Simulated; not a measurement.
**The (111) surface of silicon, Br on every dangling bond (bottom of the slab: built like the top, H on every dangling bond, free)**

All values below come from PBE (plane waves to 420 eV, PAW).

Set-up: 10 atoms, 14.1 Å thick at the start with caps and adatoms; mesh 9x9x1; 0.025 eV smearing; dipole correction on; 2 atoms held, the rest relaxed; start symmetry kept, larger cells not searched; no spin, no spin-orbit, no U. It is one candidate, not shown to be the stable structure of the face.

```json
{
  "gap_of_the_slab_on_its_k_mesh": "0.88 eV",
  "highest_filled_level_below_the_top_vacuum_level": "5.40 eV",
  "energy_released_by_relaxation": "0.041 eV",
  "cost": "around 40 core-seconds (rough)"
}
```
